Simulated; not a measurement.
The parent structure is CrCuO$_{2}$ (space group R-3m, No. 166; a = 2.9638 Å, c = 16.9204 Å (hexagonal axes); ferromagnetic).

Level of theory: PBEsol (PAW, spin-orbit coupling left out).

One change was made to it. Results:

The largest site moment falls by 0.15 μB, from 2.38 μB to 2.23 μB; the density falls by 0.53 g/cm³ to 5.18 g/cm³; the magnetic state changes from ferromagnetic to ferrimagnetic; the band gap goes from 0.92 eV to zero.

### Question
Which of these changes matches the shifts?
A) O → F
B) Cu → V
C) Cu → Ag

### Answer
B, Cu → V. For comparison, the magnetic state in the other runs: Cu → Ag gives ferromagnetic; O → F gives ferromagnetic.

Stability against distortions was not tested. As relaxed here, CrCuF2 is a hypothetical phase, not in the database extracts checked. Seeded moments were not kept for Cu → V. No Hubbard U is applied and the magnetic state is the run's own (VCrO2 ferrimagnetic; CrCuO2 ferromagnetic; CrAgO2 ferromagnetic; CrCuF2 ferromagnetic); other magnetic orders, which need larger cells, were not tried and can change the gap. Where the two band edges lie in opposite spin channels, the gap is a spin-flip gap. CrCuF2 changed shape or symmetry markedly on relaxing and may have left the parent's structure type. A zero or small gap of CrAgO2 can be the functional's error rather than a property of the material.
